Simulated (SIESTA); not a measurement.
**SIESTA run on Bi2Te3 (R3m, 5 atoms in the cell): self-consistent single point**

Computed with GGA PBE, numerical atomic orbitals DZP, PseudoDojo PBE standard norm-conserving potentials (rewritten from UPF to PSML) (SIESTA).

Input as run:

```
# files in the folder: Bi.psml Te.psml (PseudoDojo PBE standard)
SystemName  Bi2Te3
SystemLabel Bi2Te3

NumberOfAtoms                5
NumberOfSpecies              2
%block ChemicalSpeciesLabel
  1 83 Bi
  2 52 Te
%endblock ChemicalSpeciesLabel
LatticeConstant              1.0 Ang
%block LatticeVectors
    10.292890000   -2.200950000    0.000000000
    10.292890000    2.200950000    0.000000000
     9.822256000    0.000000000    3.782994000
%endblock LatticeVectors
AtomicCoordinatesFormat      Fractional
%block AtomicCoordinatesAndAtomicSpecies
     0.401632000    0.401632000    0.401632000  1
     0.600000000    0.600000000    0.600000000  1
     0.000000000    0.000000000    0.000000000  2
     0.210000000    0.210000000    0.210000000  2
     0.790000000    0.790000000    0.790000000  2
%endblock AtomicCoordinatesAndAtomicSpecies

XC.functional                GGA
XC.authors                   PBE
PAO.BasisSize                DZP
PAO.EnergyShift              0.01 Ry
MeshCutoff                   400 Ry
%block kgrid.MonkhorstPack
    3   0   0  0.0
    0   3   0  0.0
    0   0   3  0.0
%endblock kgrid.MonkhorstPack
OccupationFunction           FD
ElectronicTemperature        0.01 eV

MaxSCFIterations             150
SCF.Mixer.Method             Broyden
SCF.Mixer.Weight             0.1
SCF.Mixer.History            8
SCF.DM.Tolerance             1.0E-05
Diag.ParallelOverK           true
WriteForces                  true
```

Output, abridged:

```
reinit: Reading from file input.fdf

reinit: System Name: Bi2Te3
reinit: System Label: Bi2Te3

coor:   Atomic-coordinates input format  =     Fractional

siesta: Atomic coordinates (Bohr) and species
siesta:     23.07892   0.00000   2.87120  1        1
siesta:     34.47772   0.00000   4.28929  1        2
siesta:      0.00000   0.00000   0.00000  2        3
siesta:     12.06720   0.00000   1.50125  2        4
siesta:     45.39566   0.00000   5.64757  2        5

siesta: System type = bulk

initatomlists: Number of atoms, orbitals, and projectors:      5    90   151

siesta: ******************** Simulation parameters ****************************
redata: Spin configuration                          = none
redata: Time-Reversal Symmetry                      = T
redata: Number of Atomic Species                    =        2
redata: Mesh Cutoff                                 =   400.0000 Ry
redata: Net charge of the system                    =     0.0000 |e|
redata: Min. number of SCF Iter                     =        0
redata: Max. number of SCF Iter                     =      150
redata: SCF convergence failure will abort job
redata: SCF mix quantity                            = Hamiltonian
redata: Mix DM or H after convergence               =   F
redata: Recompute H after scf cycle                 =   F
redata: Mix DM in first SCF step                    =   T
redata: No kicks to SCF
redata: DM Mixing Weight for Kicks                  =     0.5000
redata: Require Harris convergence for SCF          =   F
redata: Harris energy tolerance for SCF             =     0.000100 eV
redata: Require DM convergence for SCF              =   T
redata: DM tolerance for SCF                        =     0.000010
redata: Require EDM convergence for SCF             =   F
redata: EDM tolerance for SCF                       =     0.001000 eV
redata: Require H convergence for SCF               =   T
redata: Hamiltonian tolerance for SCF               =     0.001000 eV
redata: Require (free) Energy convergence for SCF   =   F
redata: (free) Energy tolerance for SCF             =     0.000100 eV
redata: Using DFT-D3 dispersion                     =   F
redata: Using Saved Data (generic)                  =   F
redata: Method of Calculation                       = Diagonalization
redata: Electronic Temperature                      =   116.0452 K
redata: Number of TDED substeps                     =        3
redata: Dynamics option                             = Single-point calculation
redata: Save all siesta data in one NC              =   F
redata: ***********************************************************************

%block SCF.Mixers
  Broyden
%endblock SCF.Mixers

%block SCF.Mixer.Broyden
  # Mixing method
  method broyden

  # Mixing options
  weight 0.1000
  weight.linear 0.1000
  weight.prime 0.1000
  history 8
%endblock SCF.Mixer.Broyden

DM_history_depth set to one: no extrapolation allowed by default for geometry relaxation
Size of DM history Fstack: 1
Total number of electrons:    78.000000
Total ionic charge:    78.000000

* ProcessorY, Blocksize:    1  64

* Orbital distribution balance (max,min):    90    90

 Kpoints in:           18 . Kpoints trimmed:           14

siesta: k-grid: Number of k-points = 14
siesta: k-points from Monkhorst-Pack grid
siesta: k-cutoff (effective) =     6.603 Ang
siesta: k-point supercell and displacements
siesta: k-grid:     3     0     0      0.000
siesta: k-grid:     0     3     0      0.000
siesta: k-grid:     0     0     3      0.000

diag: Algorithm                                     = D&C
diag: Parallel over k                               =   F
diag: Use parallel 2D distribution                  =   F
diag: Parallel block-size                           = 64
diag: Parallel distribution                         =     1 x     1
diag: Used triangular part                          = Lower
diag: Absolute tolerance                            =  0.100E-15
diag: Orthogonalization factor                      =  0.100E-05
diag: Memory factor                                 =  1.0000

superc: Internal auxiliary supercell:     5 x     5 x     5  =     125
superc: Number of atoms, orbitals, and projectors:    625  11250  18875

                        Single-point calculation

superc: Internal auxiliary supercell:     5 x     5 x     5  =     125
superc: Number of atoms, orbitals, and projectors:    625  11250  18875

outcell: Unit cell vectors (Ang):
       10.292890   -2.200950    0.000000
       10.292890    2.200950    0.000000
        9.822256    0.000000    3.782994

outcell: Cell vector modules (Ang)   :   10.525577   10.525577   10.525576
outcell: Cell angles (23,13,12) (deg):     24.1398     24.1398     24.1398
outcell: Cell volume (Ang**3)        :    171.4009
new_DM -- step:     1
Initializing Density Matrix...

Attempting to read DM from file... Failed...
DM filled with atomic data:

InitMesh: MESH = 128 x 128 x 128 = 2097152
InitMesh: Mesh cutoff (required, used) =   400.000   434.028 Ry

stepf: Fermi-Dirac step function

        iscf     Eharris(eV)        E_KS(eV)     FreeEng(eV)     dDmax    Ef(eV) dHmax(eV)
   scf:    1   -13005.856164   -13000.333185   -13000.333185  0.561439 -2.876703  5.314536
   scf:    2   -13001.510413   -13001.032915   -13001.032915  0.051963 -2.907165  3.760599
   scf:    3   -13001.604712   -13001.344571   -13001.344571  0.034047 -2.974045  2.571013
   scf:    4   -13001.683015   -13001.589374   -13001.589374  0.097629 -3.139791  1.364470
   scf:    5   -13001.598752   -13001.613445   -13001.613445  0.037393 -3.223120  0.610062
   scf:    6   -13001.593998   -13001.624447   -13001.624447  0.022969 -3.243246  0.471027
   [... 6 lines left out ...]
   scf:   13   -13001.632183   -13001.632183   -13001.632183  0.000029 -3.243604  0.001402
   scf:   14   -13001.632183   -13001.632183   -13001.632183  0.000018 -3.243529  0.001023
   scf:   15   -13001.632183   -13001.632183   -13001.632183  0.000016 -3.243511  0.000731
   scf:   16   -13001.632183   -13001.632183   -13001.632183  0.000012 -3.243465  0.000499
   scf:   17   -13001.632183   -13001.632183   -13001.632183  0.000009 -3.243448  0.000340

SCF Convergence by DM+H criterion
max |DM_out - DM_in|         :     0.0000092184
max |H_out - H_in|      (eV) :     0.0003396733
SCF cycle converged after 17 iterations

Using DM_out to compute the final energy and forces

siesta: E_KS(eV) =           -13001.6322

siesta: E_KS - E_eggbox =    -13001.6322

siesta: Atomic forces (eV/Ang):
     1   -0.633702    0.000000   -0.078837
     2    0.370604   -0.000000    0.046106
     3    0.075873    0.000000    0.009439
     4   -0.307400    0.000000   -0.038243
     5    0.494534    0.000000    0.061524
   Tot   -0.000090    0.000000   -0.000011
   Max    0.633702
   Res    0.244597    sqrt( Sum f_i^2 / 3N )
   Max    0.633702    constrained

Stress tensor Voigt[x,y,z,yz,xz,xy] (kbar):      -18.04      -25.86      -25.74        0.00        0.97       -0.00
(Free)E + p*V (eV/cell)   -12999.1487
Target enthalpy (eV/cell)   -13001.6322

siesta: Program's energy decomposition (eV):
siesta: Ebs     =     -1990.925277
siesta: Eions   =     14205.372426
siesta: Ena     =       787.596112
siesta: Ekin    =      6758.944594
siesta: Enl     =     -3227.930449
siesta: Eso     =         0.000000
siesta: Edftu   =         0.000000
siesta: DEna    =        51.374752
siesta: DUscf   =         1.224532
siesta: DUext   =         0.000000
siesta: Ex      =     -2980.968331
siesta: Ec      =      -186.500966
siesta: Exc     =     -3167.469297
siesta: Eharris =    -13001.632183
siesta: Etot    =    -13001.632183
siesta: FreeEng =    -13001.632183

siesta: Atomic forces (eV/Ang):
siesta:      1   -0.633702    0.000000   -0.078837
siesta:      2    0.370604   -0.000000    0.046106
siesta:      3    0.075873    0.000000    0.009439
siesta:      4   -0.307400    0.000000   -0.038243
siesta:      5    0.494534    0.000000    0.061524
siesta: ----------------------------------------
siesta:    Tot   -0.000090    0.000000   -0.000011

siesta: Stress tensor (static) (eV/Ang**3):
siesta:    -0.011262   -0.000000    0.000607
siesta:    -0.000000   -0.016141    0.000000
siesta:     0.000607    0.000000   -0.016065

siesta: Cell volume =        171.400923 Ang**3

siesta: Pressure (static):
siesta:                Solid            Molecule  Units
siesta:           0.00015781         -0.00003449  Ry/Bohr**3
siesta:           0.01448927         -0.00316659  eV/Ang**3
siesta:          23.21437231         -5.07343975  kBar
```

The run converged in 17 iterations.

The starting cell has typed, rounded lattice constants, without a prior relaxation at this level. Its lattice was rescaled by up to half a per cent. One atom was moved a little off its site on purpose. Values carry the incompleteness of an atom-centred basis.

Cost on one core of a shared machine: roughly 5 min.
